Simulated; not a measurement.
Consider a 16-atom cell of (Al,Si)(N,C) started in the wurtzite structure, site fractions Al 0.500, Si 0.500, N 0.500, C 0.500, short-range order -0.33 among the nearest mixed sites (0 is random, a negative value favours unlike neighbours), space group Pc at the end. Its start:

```
CELL_PARAMETERS angstrom
      6.23374     0.00000    -0.01736
      0.00000     5.38791     0.00000
     -0.01408     0.00000     5.04530
ATOMIC_POSITIONS crystal
  Si 0.00345 0.32461 0.99873
  Al 0.49624 0.33821 0.99739
  Al 0.24651 0.83141 0.00056
  Si 0.75389 0.82950 0.00300
  Si 0.25389 0.17050 0.50300
  Al 0.74651 0.16859 0.50056
  Si 0.50345 0.67539 0.49873
  Al 0.99624 0.66179 0.49739
  N  0.01120 0.31162 0.36094
  C  0.48837 0.35003 0.38710
  N  0.26073 0.84200 0.39140
  C  0.73961 0.83299 0.36488
  C  0.23961 0.16701 0.86488
  N  0.76073 0.15800 0.89140
  N  0.51120 0.68838 0.86094
  C  0.98837 0.64997 0.88710
```

The mixing enthalpy is taken against the end members in the wurtzite type (which need not be the stable form of CSi), relaxed in the same cell and mesh.

Method: PBE (plane waves to 420 eV, PAW). Spin–orbit coupling is left out; PBE gaps are too small against experiment. Its k-point mesh 3×4×4, Fermi–Dirac width 0.01 eV.

```json
[
 {"end member": "AlN", "weight": "0.500", "volume per atom (Å³)": "10.64", "PBE gap (eV)": "4.03"},
 {"end member": "CSi", "weight": "0.500", "volume per atom (Å³)": "10.50", "PBE gap (eV)": "2.31"}
]
```

Problem. Predict the alloy's volume, bond lengths, mixing enthalpy and gap.

Solution. 
* **volume per atom**: 10.62 Å³
* **N–Si bonds (within 1.22 times the sum of covalent radii)**: 1.836 Å on average, from 1.824 to 1.845 (8)
* **C–Si bonds (within 1.22 times the sum of covalent radii)**: 1.837 Å on average, from 1.826 to 1.847 (8)
* **Al–C bonds (within 1.22 times the sum of covalent radii)**: 1.977 Å on average, from 1.955 to 1.999 (8)
* **Al–N bonds (within 1.22 times the sum of covalent radii)**: 1.976 Å on average, from 1.957 to 1.983 (8)
* **mixing enthalpy per site of the first mixed sublattice**: 249 meV
* **departure of the mean lattice parameter from Vegard's line**: small and positive, under 0.15 %
* **PBE gap over the mesh and listed points off it**: 3.40 eV
